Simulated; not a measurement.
Si vacancy in CoSi (P2_13) (start: the Si site; 64-site cell, 4×4×4 shifted sampling), Co-rich (Δμ(Si) = -1.09 eV, bounded by Co2Si (Pnma); only phases computed here count, gases as isolated molecules at 0 K). Level of theory: PBE, PAW (plane waves to 420 eV). In charge state 0 (not spin-polarised) the formation energy is 1.52 eV. The crystal has 4.60 × 10^22 Si sites per cm³.

**Question.** Estimate the equilibrium concentration at 1300 K in the dilute limit, leaving out vibrational entropy and degeneracy.

**Answer.** kT = 0.1120 eV; c = N exp(−E_f / kT) = 4.60 × 10^22 × exp(−13.6) ≈ 6 × 10^16 cm^-3. An error of 0.2 eV in E_f moves this by a factor of 6.
